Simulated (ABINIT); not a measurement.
```
CdI2
1.0
    4.15520     0.00000     0.00000
   -2.07760     3.59851     0.00000
    0.00000     0.00000    17.44736
Cd I
1 2
Direct
  0.03415   0.01670   0.50453
  0.30268   0.64991   0.59448
  0.66317   0.33339   0.40099
```

Level of theory: PBE, PAW (JTH v2.0 PBE PAW) (plane waves; ABINIT).

The set-up and first iterations of an ABINIT log for a sheet of CdI2 (3 atoms in the cell):

```
 Symmetries : space group P1 (#  1); Bravais aP (primitive triclinic)

 -outvars: echo values of preprocessed input variables --------
            acell      7.8521900274E+00  7.8521904236E+00  3.2970724583E+01 Bohr
           diemac      2.00000000E+01
             ecut      2.00000000E+01 Hartree
              ixc     -101130
         kptrlatt        6    0    0      0    6    0      0    0    1
          kptrlen      4.71131402E+01
            natom           3
            nband          18
            ngfft          32      32     135
          ngfftdg          48      48     192
             nkpt          20
            nstep          80
             nsym           1
           ntypat           2
           occopt           3
        pawecutdg      4.00000000E+01 Hartree
         pawxcdev           0
            rprim      1.0000000000E+00  0.0000000000E+00  0.0000000000E+00
   [... lines left out ...]
           tsmear      3.67493000E-03 Hartree
            typat      1  2  2
           useylm           1
             xred      3.4146999857E-02  1.6699999927E-02  5.0452499779E-01
                       3.0268199869E-01  6.4991299714E-01  5.9448299740E-01
                       6.6317099711E-01  3.3338599852E-01  4.0099199825E-01
            znucl       48.00000   53.00000

== DATASET  1 ==================================================================

 Real(R)+Recip(G) space primitive vectors, cartesian coordinates (Bohr,Bohr^-1):
 R(1)=  7.8521900  0.0000000  0.0000000  G(1)=  0.1273530  0.0735273  0.0000000
 R(2)= -3.9260950  6.8001965  0.0000000  G(2)=  0.0000000  0.1470546  0.0000000
 R(3)=  0.0000000  0.0000000 32.9707246  G(3)=  0.0000000  0.0000000  0.0303299
 Unit cell volume ucvol=  1.7605192E+03 bohr^3
 Angles (23,13,12)=  9.00000000E+01  9.00000000E+01  1.19999998E+02 degrees

 Coarse grid specifications (used for wave-functions):

 getcut: wavevector=  0.0000  0.0000  0.0000  ngfft=  32  32 135
         ecut(hartree)=     20.000   => boxcut(ratio)=   2.01881

 Fine grid specifications (used for densities):

 getcut: wavevector=  0.0000  0.0000  0.0000  ngfft=  48  48 192
         ecut(hartree)=     40.000   => boxcut(ratio)=   2.04540

   4.99463825E+03                                ecore*ucvol(ha*bohr**3)

_setup2: Arith. and geom. avg. npw (full set) are    7520.528    7520.504
--- !BeginCycle
solver: {iscf: 17, nstep: 80, nline: 4, wfoptalg: 10, }
tolerances: {toldfe: 1.00E-09, }
...

     iter   Etot(hartree)      deltaE(h)  residm     nres2
 ETOT  1  -70.828233091284    -7.083E+01 1.705E-01 2.136E+00
 ETOT  2  -70.940306142936    -1.121E-01 4.821E-03 7.235E-01
 ETOT  3  -70.937748813305     2.557E-03 1.523E-03 1.137E-01
 ETOT  4  -70.937644718159     1.041E-04 2.473E-04 1.158E-02
 ETOT  5  -70.937642441794     2.276E-06 1.184E-04 5.878E-04
```

How does the run end?

The run converged in 27 iterations. Convergence of the loop says nothing yet on basis, mesh or lower states. It ends on: free energy E − TS -1930.31 eV; top of the valence band (on the code's own zero) -4.61 eV; gap on the k-point mesh 2.29 eV; pressure averaged over the cell with its vacuum 1.69 GPa; largest force (vector length) 1.262 eV/Å. The log goes on:

```
   [... 18 lines left out ...]
 ETOT 24  -70.937669172791    -5.396E-08 1.973E-06 1.790E-09
 ETOT 25  -70.937669176362    -3.571E-09 9.911E-07 2.257E-09
 ETOT 26  -70.937669176852    -4.901E-10 7.533E-08 2.434E-09
 ETOT 27  -70.937669176783     6.912E-11 9.786E-08 2.043E-09
 At SCF step   27, etot is converged :
  for the second time, diff in etot=  6.912E-11 < toldfe=  1.000E-09

 Cartesian components of stress tensor (hartree/bohr^3)
  sigma(1 1)= -5.75961418E-05  sigma(3 2)= -4.30444413E-06
  sigma(2 2)= -6.69463264E-05  sigma(3 1)= -5.92197880E-06
  sigma(3 3)= -4.74969844E-05  sigma(2 1)=  7.68746922E-06

 ----iterations are completed or convergence reached----

 reduced coordinates (array xred) for    3 atoms
       0.034146999857      0.016699999927      0.504524997794
       0.302681998689      0.649912997140      0.594482997402
       0.663170997107      0.333385998523      0.400991998248
 cartesian forces (eV/Angstrom) at end:
    1     -0.46087910476948    -0.28224148467026    -0.96538085136162
    2      0.33073460999191     0.21225662642619     1.19916231303882
    3      0.13014449477757     0.06998485824408    -0.23378146167719
 frms,max,avg= 5.6695559E-01 1.1991623E+00   2.507E-04  2.472E-04  1.066E-04 e/A
   [... lines left out ...]
 Fermi (or HOMO) energy (hartree) =  -0.12721   Average Vxc (hartree)=  -0.14444
   [... lines left out ...]
local_psp           : -2.71855251530813E+02
internal            : -7.09376594666101E+01
'-kT*entropy'       : -1.72095116010380E-07
total_energy        : -7.09376596387052E+01
total_energy_eV     : -1.93031188655884E+03
...

-Cartesian components of stress tensor (GPa)         [Pressure=  1.6872E+00 GPa]
- sigma(1 1)= -1.69453671E+00  sigma(3 2)= -1.26641097E-01
- sigma(2 2)= -1.96962859E+00  sigma(3 1)= -1.74230602E-01
- sigma(3 3)= -1.39740929E+00  sigma(2 1)=  2.26173115E-01

 Calculation completed.
```

For comparison: a first run was changed to give this one (lattice scaled in the plane by 0.98), and from it to this one the free energy goes up by 32.0 meV/atom, the largest force goes from 0.959 to 1.262 eV/Å and the gap on the mesh goes from 2.304 to 2.289 eV.

The starting cell was generated: these elements placed on a structure prototype, without a prior relaxation; it need not be a known phase or ordering of this composition. Its atoms were displaced at random. For this run, on top of that: lattice scaled in the plane by 0.98. Spin-orbit coupling is off. Forces in this geometry exceed 1 eV/Å.

The run was DFT, PBE, plane waves, PAW (JTH v2.0 PBE PAW). Main settings of its input:

```
key                                           value
----------  ---------------------------------------
pseudos     [Cd.GGA_PBE-JTH.xml, I.GGA_PBE-JTH.xml]
ecut                                          20 Ha
pawecutdg                                     40 Ha
pawxcdev                                          0
occopt                                            3
tsmear                                0.00367493 Ha
ngkpt                                         6 6 1
nshiftk                                           1
shiftk                                        0 0 0
potentials                         JTH v2.0 PBE PAW
nband                                            18
kptopt                                            1
```
